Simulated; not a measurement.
NiSi under a change: pressure 3 GPa

Take NiSi (space group P2_13, No. 198; a = 4.468 Å; non-magnetic; a cell from a computed database, its experimental status unchecked) as the base.

Modification: a hydrostatic pressure of 3 GPa.

Method: PBEsol/PAW, spin-orbit coupling left out. Γ-centred 11×11×11 mesh, Fermi–Dirac width 0.05 eV.

```csv
quantity,base,changed,shift
density,6.46 g/cm³,6.56 g/cm³,+0.095 g/cm³
lattice parameter a,8.443 bohr,8.403 bohr,-0.0409 bohr
shortest interatomic distance,4.425 bohr,4.405 bohr,-0.020 bohr
enthalpy H = E + PV relative to the base's energy,–,+0.21 eV/atom,–
band gap,zero,zero,–
```

Final structure:

```yaml
crystal:
  lattice:
    - [4.44644, 0.00000, 0.00000]
    - [0.00000, 4.44644, 0.00000]
    - [0.00000, 0.00000, 4.44644]
  atoms:
    - { symbol: Si, position: [0.65346, 0.15346, 0.34654] }
    - { symbol: Si, position: [0.84654, 0.84654, 0.84654] }
    - { symbol: Si, position: [0.15346, 0.34654, 0.65346] }
    - { symbol: Si, position: [0.34654, 0.65346, 0.15346] }
    - { symbol: Ni, position: [0.35080, 0.85080, 0.64920] }
    - { symbol: Ni, position: [0.14920, 0.14920, 0.14920] }
    - { symbol: Ni, position: [0.85080, 0.64920, 0.35080] }
    - { symbol: Ni, position: [0.64920, 0.35080, 0.85080] }
```

Load acts through the strain it causes; cell and atoms are relaxed under it. Whether these cells are dynamically stable was not tested. Starting moments died away, wholly or in part, for the base; another magnetic solution may exist. The final runs are not spin-polarised.
